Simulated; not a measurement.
## A computed series for ZnSnO3: pressure series

Take ZnSnO3 (space group R3c, No. 161; a = 5.2780 Å, c = 14.0092 Å (hexagonal axes)) as the base.

Cell and atoms are relaxed at each pressure.

Level of theory: PBEsol/PAW, no SOC, earlier PAW set.

```json
[
 {"P (GPa)": "-2.01", "V (Å³/atom)": "11.395"},
 {"P (GPa)": "-1.01", "V (Å³/atom)": "11.329"},
 {"P (GPa)": "3.00", "V (Å³/atom)": "11.087"},
 {"P (GPa)": "7.00", "V (Å³/atom)": "10.870"},
 {"P (GPa)": "15.00", "V (Å³/atom)": "10.490"},
 {"P (GPa)": "30.00", "V (Å³/atom)": "9.912"},
 {"P (GPa)": "49.99", "V (Å³/atom)": "9.293"},
 {"P (GPa)": "74.99", "V (Å³/atom)": "8.650"},
 {"P (GPa)": "100.00", "V (Å³/atom)": "8.138"}
]
```

A third-order Birch–Murnaghan fit to these points gives V₀ = 11.26 Å³/atom, B₀ = 200 GPa and B₀′ = 3.0. These are parameters of one fit over the whole range to 100 GPa: near zero pressure the tabulated volumes show a softer crystal than this B₀, and one that stiffens faster than this B₀′. At pressure 100 GPa the volume is 72.3 % of V₀.

Between the base and pressure 15 GPa the gap moves from 1.24 eV to 1.67 eV, a mean slope of 28 meV/GPa.

Load acts through the strain it causes; cell and atoms are relaxed under it. No phonon test of stability was made. No other phases were tried under pressure.
